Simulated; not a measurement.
Start from PbI₂ in the CdI2 type structure (space group P-3m1, No. 164; a = 4.5603 Å, c = 7.0557 Å). Axes: x lies along a and z along c of the hexagonal cell.

Structures relaxed with the program, r2SCAN+rVV10, PAW, cutoff 500 eV, without spin-orbit coupling, earlier PAW set.

Base:

Simulated powder pattern, Mo Kα, λ = 0.71073 Å (kinematic, ideal powder, no thermal factors, no anomalous dispersion; the 14 strongest lines at most, above 2 %, up to 2θ = 40°):

```tsv
2θ (°)	I/Imax (%)	hkl
5.77	27	(001)
11.84	100	(011)
15.53	59	(102)
17.93	39	(110)
18.85	11	(111)
20.26	19	(103)
21.54	21	(201)
23.80	19	(022)
25.07	12	(113)
28.17	20	(121)
29.51	17	(114)
29.96	19	(212)
31.02	8.5	(015)
32.76	9.4	(213)
```

After one change:

Simulated powder pattern, Mo Kα, λ = 0.71073 Å (kinematic, ideal powder, no thermal factors, no anomalous dispersion; the 14 strongest lines at most, above 2 %, up to 2θ = 40°):

```
2θ (°)  I/Imax (%)
------  ----------
5.82            80
11.53           98
11.76          100
12.06           98
15.21           28
15.35           37
15.51           32
15.57           22
15.75           39
17.42           41
17.93           38
17.99           37
21.07           22
21.42           23
```

Name the change that was made.
A) biaxial strain −4.79 %, plane normal [001], relaxed out of plane
B) isotropic strain +4.78 %
C) biaxial strain +1.09 %, plane normal [001], relaxed out of plane
D) strain tensor (xx, yy, zz, yz, xz, xy) = (−0.22, +2.06, −0.76, −0.78, +1.60, −1.66) %

D, strain tensor (xx, yy, zz, yz, xz, xy) = (−0.22, +2.06, −0.76, −0.78, +1.60, −1.66) %. Its volume per atom is 42.78 Å³ against 42.36 Å³, and its space group is P-1 (No. 2).

Stability against distortions was not tested.
